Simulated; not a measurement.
Time series of an NVE run of MoTe2 (2H layers), cell Te48Mo24, with the crystal as the starting point [in the run: it stayed crystalline; density 7.69 g/cm³; under uneven stress (diagonal components 1.6 GPa apart); cell edges -1, +1, +1 % from the start crystal's]. These are PBE + D3(BJ), large-core Te (plane waves, PAW) values and carry that method's errors. Free energies are counted from the first row's. On the run's last frame a denser k-mesh moved the forces by 0.079 eV/Å rms, the static pressure by -0.28 GPa and the free energy by -15 meV/atom, which is about how far such values are converged.

```tsv
t (fs)	F − F0 (eV)	E_kin (eV)	P (GPa)	gap at the supercell's Γ (eV)
0.0	0.000	8.417	0.11	0.46
60.0	-1.251	9.666	-0.53	0.48
120.0	1.438	6.980	0.58	0.43
180.0	-0.494	8.909	-0.21	0.47
240.0	-0.026	8.441	-0.16	0.52
300.0	0.143	8.274	0.19	0.50
360.0	-0.260	8.677	-0.10	0.50
420.0	-0.257	8.672	-0.12	0.37
480.0	-0.337	8.752	-0.05	0.53
540.0	-0.313	8.728	-0.01	0.35
600.0	0.737	7.681	-0.24	0.40
660.0	-0.205	8.624	-0.04	0.50
720.0	1.051	7.370	0.51	0.38
780.0	-0.366	8.781	-0.48	0.36
840.0	-0.612	9.025	-0.01	0.54
900.0	-0.084	8.499	0.02	0.54
960.0	-0.115	8.530	-0.12	0.41
1020.0	0.787	7.630	-0.14	0.39
1080.0	-1.005	9.417	0.24	0.49
1140.0	0.388	8.030	0.38	0.52
1200.0	-0.530	8.945	-0.65	0.54
1260.0	0.059	8.358	0.16	0.50
1320.0	-0.464	8.881	0.31	0.37
1380.0	0.602	7.816	-0.42	0.42
1440.0	0.172	8.246	-0.29	0.53
1500.0	-0.456	8.872	0.64	0.54
1560.0	0.994	7.423	-0.10	0.30
1620.0	-1.129	9.544	-0.95	0.48
1680.0	0.492	7.922	1.15	0.54
1740.0	-1.101	9.511	-0.27	0.38
1800.0	-0.716	9.130	-1.39	0.39
1860.0	-0.381	8.795	0.53	0.45
1920.0	-0.301	8.714	0.31	0.43
1980.0	0.522	7.894	-0.79	0.47
2040.0	-1.829	10.243	-0.53	0.46
2100.0	0.841	7.576	1.17	0.48
2160.0	0.296	8.121	-0.41	0.43
2220.0	-0.453	8.868	-0.81	0.37
2280.0	-0.927	9.340	0.79	0.50
2340.0	-0.761	9.173	-0.29	0.49
2400.0	-0.601	9.013	-0.80	0.46
2460.0	0.087	8.328	0.57	0.48
2520.0	-0.571	8.985	0.34	0.49
2580.0	-1.269	9.682	-0.83	0.45
2640.0	-0.333	8.748	-0.17	0.56
2700.0	0.800	7.615	1.04	0.45
2760.0	-1.009	9.424	-0.95	0.48
2820.0	-0.325	8.741	-0.42	0.43
2880.0	-0.230	8.645	0.74	0.45
2940.0	-0.371	8.785	-0.40	0.40
3000.0	0.009	8.405	-0.39	0.33
3060.0	-0.319	8.732	0.54	0.45
3120.0	-0.009	8.424	0.19	0.42
3180.0	-0.763	9.177	-1.14	0.30
```

**Question.** Estimate the mean temperature and pressure of the run and judge its energy conservation.

**Answer.** With 3N − 3 = 213 degrees of freedom, T = 2⟨E_kin⟩/((3N − 3)k_B) = 932 ± 1 K over all steps; mean pressure -0.06 ± 0.02 GPa; F + E_kin drifts by 0.00 meV/atom per ps, negligible against the kinetic energy of 120 meV/atom. The gap at the supercell's Γ point averages 0.45 eV.
